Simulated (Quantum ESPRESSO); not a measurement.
Output of a Quantum ESPRESSO run (abridged):

```
     file Mg.pbe-n-kjpaw_psl.0.3.0.UPF: wavefunction(s)  3S renormalized

     Message from routine setup:
     using ibrav=0 with symmetry is DISCOURAGED, use correct ibrav instead
     G-vector sticks info
     --------------------
     sticks:   dense  smooth     PW     G-vecs:    dense   smooth      PW
     Sum        3077    1539    523                76585    27069    5325

     bravais-lattice index     =            0
     lattice parameter (alat)  =      10.1169  a.u.
     unit-cell volume          =     566.7766 (a.u.)^3
     number of atoms/cell      =            4
     number of atomic types    =            2
     number of electrons       =        18.00
     number of Kohn-Sham states=           13
     kinetic-energy cutoff     =      50.0000  Ry
     charge density cutoff     =     400.0000  Ry
     scf convergence threshold =      1.0E-11
     mixing beta               =       0.4000
     number of iterations used =            8  plain     mixing
     Exchange-correlation= PBESOL
                           (   1   4  10   8   0   0   0)

     crystal axes: (cart. coord. in units of alat)
               a(1) = (  -0.409759   0.409759   0.814982 )
               a(2) = (   0.409759  -0.409759   0.814982 )
               a(3) = (   0.409759   0.409759  -0.814982 )

     reciprocal axes: (cart. coord. in units 2 pi/alat)
               b(1) = (  0.000000  1.220230  0.613511 )
               b(2) = (  1.220230  0.000000  0.613511 )
               b(3) = (  1.220230  1.220230  0.000000 )

     ./Mg.pbe-n-kjpaw_psl.0.3.0.UPF
     Pseudo is Projector augmented-wave + core cor, Zval =  2.0
     Shape of augmentation charge: PSQ
     Using radial grid of 1129 points,  4 beta functions with:
     Q(r) pseudized with 0 coefficients

     ./ti_pbe_v1.4.uspp.F.UPF
     Pseudo is Ultrasoft + core correction, Zval = 12.0
     Using radial grid of  851 points,  6 beta functions with:
     Q(r) pseudized with  6 coefficients,  rinner =    1.000   1.000   1.000
                                                       1.000   1.000

     atomic species   valence    mass     pseudopotential
     Mg                2.00    24.30500     Mg( 1.00)
     Ti               12.00    47.86700     Ti( 1.00)

     Starting magnetic structure
     atomic species   magnetization
     Mg              0.000
     Ti              0.083

     16 Sym. Ops., with inversion, found

   Cartesian axes

     site n.     atom                  positions (alat units)
         1        Mg     tau(   1) = (   0.0000000   0.0000000   0.8149817  )
         2        Mg     tau(   2) = (   0.4097589   0.0000000   0.4074909  )
         3        Mg     tau(   3) = (   0.0000000   0.4097589   0.4074909  )
         4        Ti     tau(   4) = (   0.0000000   0.0000000   0.0000000  )

     number of k points=    30  Marzari-Vanderbilt smearing, width (Ry)=  0.0200
                       cart. coord. in units 2pi/alat
        k(    1) = (   0.0000000   0.0000000   0.0000000), wk =   0.0046296
        k(    2) = (   0.2033716   0.2033716   0.0000000), wk =   0.0185185
        k(    3) = (   0.4067432   0.4067432   0.0000000), wk =   0.0185185
   [... 27 lines left out ...]

     Dense  grid:    76585 G-vectors     FFT dimensions: (  72,  72,  72)

     Smooth grid:    27069 G-vectors     FFT dimensions: (  45,  45,  45)

     Initial potential from superposition of free atoms

     starting charge      16.9972, renormalised to      18.0000

     negative rho (up, down):  8.042E-04 6.774E-04

     Self-consistent Calculation

     iteration #  1     ecut=    50.00 Ry     beta= 0.40
     Davidson diagonalization with overlap
     ethr =  1.00E-02,  avg # of iterations =  3.0

     negative rho (up, down):  7.054E-04 8.807E-04

     total energy              =    -217.10488720 Ry
     estimated scf accuracy    <       0.38314960 Ry

     total magnetization       =     0.61 Bohr mag/cell
     absolute magnetization    =     0.62 Bohr mag/cell

     iteration #  2     ecut=    50.00 Ry     beta= 0.40
     Davidson diagonalization with overlap
     ethr =  2.13E-03,  avg # of iterations =  4.1

     negative rho (up, down):  2.817E-04 7.787E-04

     total energy              =    -217.04740853 Ry
     estimated scf accuracy    <       1.69082296 Ry

     total magnetization       =     2.15 Bohr mag/cell
     absolute magnetization    =     2.18 Bohr mag/cell

     iteration #  3     ecut=    50.00 Ry     beta= 0.40
     Davidson diagonalization with overlap
     ethr =  2.13E-03,  avg # of iterations =  3.8

     negative rho (up, down):  8.508E-05 8.761E-04

     total energy              =    -217.23422717 Ry
     estimated scf accuracy    <       0.04409543 Ry

     total magnetization       =     1.03 Bohr mag/cell
     absolute magnetization    =     1.04 Bohr mag/cell

   [... 13 blocks of this kind left out ...]

     iteration # 17     ecut=    50.00 Ry     beta= 0.40
     Davidson diagonalization with overlap
     ethr =  2.02E-12,  avg # of iterations =  4.4

     negative rho (up, down):  4.046E-05 1.289E-03

     total energy              =    -217.24737379 Ry
     estimated scf accuracy    <          4.0E-10 Ry

     total magnetization       =     1.97 Bohr mag/cell
     absolute magnetization    =     2.01 Bohr mag/cell

     iteration # 18     ecut=    50.00 Ry     beta= 0.40
     Davidson diagonalization with overlap
     ethr =  2.02E-12,  avg # of iterations =  2.6

     negative rho (up, down):  4.046E-05 1.289E-03

     Magnetic moment per site  (integrated on atomic sphere of radius R)
     atom   1 (R=0.238)  charge=  1.0765  magn=  0.0400
     atom   2 (R=0.238)  charge=  1.0906  magn=  0.0641
     atom   3 (R=0.238)  charge=  1.0906  magn=  0.0641
     atom   4 (R=0.238)  charge= 10.6296  magn=  1.3417

     End of self-consistent calculation

 ------ SPIN UP ------------

          k = 0.0000 0.0000 0.0000 (  3411 PWs)   bands (ev):

   -51.8002 -28.1222 -28.0854 -28.0854  -1.3764   4.6258   4.7260   4.9058
     4.9058   5.7564   5.8883   7.8160   7.8160

          k = 0.2034 0.2034 0.0000 (  3401 PWs)   bands (ev):

   -51.8001 -28.1221 -28.0864 -28.0863  -0.9270   4.4237   4.5215   4.5916
     4.8459   5.2143   6.2499   7.2439   7.2512

   [... 28 blocks of this kind left out ...]

 ------ SPIN DOWN ----------

          k = 0.0000 0.0000 0.0000 (  3411 PWs)   bands (ev):

   -50.6351 -26.9556 -26.9556 -26.8754  -1.0665   5.3498   5.3713   5.7402
     5.7402   6.1167   6.8663   8.2066   8.2066

          k = 0.2034 0.2034 0.0000 (  3401 PWs)   bands (ev):

   -50.6350 -26.9567 -26.9565 -26.8753  -0.6184   5.0695   5.1007   5.1257
     5.6341   6.0322   6.7410   7.8712   7.8938

   [... 28 blocks of this kind left out ...]

     the Fermi energy is     5.5046 ev

!    total energy              =    -217.24737379 Ry
     estimated scf accuracy    <          1.6E-12 Ry
     smearing contrib. (-TS)   =      -0.00019673 Ry
     internal energy E=F+TS    =    -217.24717706 Ry

     The total energy is F=E-TS. E is the sum of the following terms:
     one-electron contribution =     -81.41508098 Ry
     hartree contribution      =      43.84118029 Ry
     xc contribution           =     -22.62457715 Ry
     ewald contribution        =     -65.68255139 Ry
     one-center paw contrib.   =     -91.36614783 Ry

     total magnetization       =     1.97 Bohr mag/cell
     absolute magnetization    =     2.01 Bohr mag/cell

     convergence has been achieved in  18 iterations

     negative rho (up, down):  4.046E-05 1.289E-03

     Forces acting on atoms (cartesian axes, Ry/au):

     atom    1 type  1   force =     0.00000000    0.00000000    0.00000000
   [... zero for the other atoms too ...]

     Total force =     0.000000     Total SCF correction =     0.000000

     negative rho (up, down):  4.046E-05 1.289E-03
          total   stress  (Ry/bohr**3)                   (kbar)     P=       -6.56
  -0.00004176   0.00000000   0.00000000           -6.14        0.00        0.00
  -0.00000000  -0.00004176   0.00000000           -0.00       -6.14        0.00
  -0.00000000   0.00000000  -0.00005025           -0.00        0.00       -7.39

   JOB DONE.
```

Problem. Write an input that gives this output.

Solution. Other spellings and defaults could give the same log, and not every line can be read from it. The input that was run (DFT, PBEsol, plane waves, SSSP 1.1.2 efficiency (PBE) pseudopotentials):

```fortran
&control
  calculation = 'scf'
  prefix = 'pwscf'
  outdir = './work'
  pseudo_dir = './'
  tprnfor = .true.
  tstress = .true.
/
&system
  ibrav = 0
  nat = 4
  ntyp = 2
  ecutwfc = 50
  ecutrho = 400
  occupations = 'smearing'
  smearing = 'marzari-vanderbilt'
  degauss = 0.019992
  nspin = 2
  starting_magnetization(2) = 0.083
  input_dft = 'pbesol'
/
&electrons
  conv_thr = 1.0e-11
  mixing_beta = 0.4
/
ATOMIC_SPECIES
Mg    24.3050  Mg.pbe-n-kjpaw_psl.0.3.0.UPF
Ti    47.8670  ti_pbe_v1.4.uspp.F.UPF
ATOMIC_POSITIONS angstrom
Mg    0.0000000000    0.0000000000    4.3631290000
Mg    2.1937070000    0.0000000000    2.1815645000
Mg    0.0000000000    2.1937070000    2.1815645000
Ti    0.0000000000    0.0000000000    0.0000000000
K_POINTS automatic
6 6 6  0 0 0
CELL_PARAMETERS bohr
  -4.1455054277     4.1455054277     8.2451188564
   4.1455054277    -4.1455054277     8.2451188564
   4.1455054277     4.1455054277    -8.2451188564
```

The starting cell comes from a database of computed structures (which also holds hypothetical and non-ambient phases and stackings), without a prior relaxation at this level. Its lattice was rescaled by a random factor within 2.5 % of one. With one magnetic atom in the cell only a parallel order is possible.
